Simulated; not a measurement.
Converging the plane-wave cutoff: TaTi (Cmm2, 2 atoms in the cell)

```xyz
2
Lattice="1.6247 -2.2860 0.0000 1.6247 2.2860 0.0000 0.0000 0.0000 4.6607" Properties=species:S:1:pos:R:3 pbc="T T T"
Ti     1.6247     0.0000     2.3804
Ta     0.0000     0.0000     0.0000
```

Method of the run: LDA (PW92), default PAW files made with PBE (plane waves).

Base settings: basis.ecutwfc = 30.9 Ry; kpoints.mp_grid.grid = 12 12 7; hamiltonian.xc = lda; hamiltonian.pseudopotentials = {kind: paw} (the program's default PAW files); scf.occupations.method = fermi_dirac; scf.occupations.width = 0.0073 Ry.

The second cell is the first with its lattice scaled by 0.98.

The mesh stays at the base's, so the ladder's end is converged at best in this setting alone.

The first pressure column holds the program's estimate of the finite-basis (Pulay) stress, which hides part of the cutoff error; the other is without it.

Only quantities that move along the ladder and can be compared are tabulated.

The count of work is k-points × plane waves × bands × iterations; it is no time. 

The starting cell comes from a database of computed structures (which also holds hypothetical and non-ambient phases and stackings), without a prior relaxation at this level. Its lattice was rescaled by up to half a per cent. One atom was moved a little off its site on purpose. Spin polarisation is off. In the base run, with a pressure of about -7 GPa the cell is away from its equilibrium volume at this level.

Steps (basis.ecutwfc): 10.7 Ry; 12.5 Ry; 14 Ry; 15.4 Ry; 16.9 Ry; 18.4 Ry; 21.7 Ry; 24.6 Ry; 27.9 Ry; 30.9 Ry; 33.8 Ry; 37.1 Ry; 41.5 Ry; 46.3 Ry; 54 Ry; 61.7 Ry; 74.2 Ry.

### Question
What is the coarsest basis.ecutwfc that holds the pressure without the Pulay estimate within 0.5 GPa of the last step, with all finer ones?

### Answer
27.9 Ry, at 0.24 of the last step's count of work; the step before is off by 1.8 GPa.

### Question
What is the coarsest basis.ecutwfc that holds the free energy within 5 meV/atom of the last step, with all finer ones?

### Answer
27.9 Ry, at 0.24 of the last step's count of work; the step before is off by 20 meV/atom.

### Question
What is the coarsest basis.ecutwfc that holds the pressure within 0.1 GPa of the last step, with all finer ones?

### Answer
24.6 Ry, at 0.16 of the last step's count of work; the step before is off by 0.17 GPa.

```tsv
basis.ecutwfc	free energy less the last step's (meV/atom)	energy of the compressed cell less the first (meV/atom)	pressure (GPa)	pressure without the Pulay estimate (GPa)	largest difference of a force vector from the last step's (eV/Å)	count of work / last
10.7 Ry	18167.56	-238.65	-34.57	-495.44	0.445	0.073
12.5 Ry	8842.55	-20.82	-6.92	-293.42	0.180	0.075
14 Ry	4640.13	9.36	-4.91	-182.05	0.020	0.086
15.4 Ry	2464.60	-4.51	-5.89	-113.97	0.013	0.11
16.9 Ry	1226.58	-22.33	-6.94	-68.16	0.017	0.11
18.4 Ry	585.93	-15.91	-7.12	-40.43	0.014	0.12
21.7 Ry	105.24	-16.55	-7.13	-14.85	0.001	0.16
24.6 Ry	19.58	-14.96	-6.93	-8.71	0.000	0.16
27.9 Ry	2.98	-15.02	-6.95	-7.21	0.000	0.24
30.9 Ry	0.98	-15.02	-6.94	-6.98	0.000	0.26
33.8 Ry	0.71	-15.04	-6.95	-6.96	0.000	0.31
37.1 Ry	0.59	-15.05	-6.95	-6.96	0.000	0.35
41.5 Ry	0.41	-15.06	-6.95	-6.96	0.000	0.42
46.3 Ry	0.26	-15.07	-6.95	-6.96	0.000	0.50
54 Ry	0.13	-15.07	-6.95	-6.96	0.000	0.62
61.7 Ry	0.06	-15.08	-6.95	-6.96	0.000	0.77
74.2 Ry	0.00	-15.08	-6.95	-6.95	0.000	1.0
```

The energy difference between the two cells stays within 1 meV/atom of the last step's from 24.6 Ry on, the total only from 30.9 Ry on: much of the error is common to both cells and cancels.

At the lowest cutoff the pressure without the Pulay estimate lies 488 GPa under the last step's, the usual sign of Pulay stress in an incomplete plane-wave basis.

Keys are those of the program.
